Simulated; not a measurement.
Bare W wire along [111], 19 atoms a period

Computed with PBE (plane waves to 420 eV, PAW). Mesh 1×1×22. No spin polarisation, so a magnetic state wasn't tested. Periodic along z alone, with about 11 Å of vacuum beside it. An idealised model, cut from the bulk lattice. Only distortions within the start's symmetry and period were free. Values not marked SOC lack spin–orbit coupling. Buckling under compression is shut out by symmetry and the short period.

- period along the axis (19 atoms): 2.692 Å
- largest distance between nuclei across the axis: 10.09 Å
- energy over the bulk W: +1165 meV/atom
- PBE gap: none (under 0.01 eV)
- work function (PBE): 4.59 eV
- axial stiffness dF/dε: 470 nN

```yaml
crystal:
  lattice:
    - [21.50000, 0.00000, 0.00000]
    - [0.00000, 20.00000, 0.00000]
    - [0.00000, 0.00000, 2.69193]
  atoms:
    - { symbol: W, position: [0.26541, 0.50000, 0.63606] }
    - { symbol: W, position: [0.32033, 0.38849, 0.00001] }
    - { symbol: W, position: [0.32033, 0.61151, 0.00001] }
    - { symbol: W, position: [0.38271, 0.28161, 0.36393] }
    - { symbol: W, position: [0.37822, 0.50000, 0.32425] }
    - { symbol: W, position: [0.38271, 0.71839, 0.36393] }
    - { symbol: W, position: [0.43911, 0.38662, 0.67575] }
    - { symbol: W, position: [0.43911, 0.61338, 0.67575] }
    - { symbol: W, position: [0.50000, 0.27698, 0.00000] }
    - { symbol: W, position: [0.50000, 0.50000, 0.00000] }
    - { symbol: W, position: [0.50000, 0.72302, 0.00000] }
    - { symbol: W, position: [0.56089, 0.38662, 0.32425] }
    - { symbol: W, position: [0.56089, 0.61338, 0.32425] }
    - { symbol: W, position: [0.61729, 0.28161, 0.63607] }
    - { symbol: W, position: [0.62178, 0.50000, 0.67575] }
    - { symbol: W, position: [0.61729, 0.71839, 0.63607] }
    - { symbol: W, position: [0.67967, 0.38849, 0.99999] }
    - { symbol: W, position: [0.67967, 0.61151, 0.99999] }
    - { symbol: W, position: [0.73459, 0.50000, 0.36394] }
```
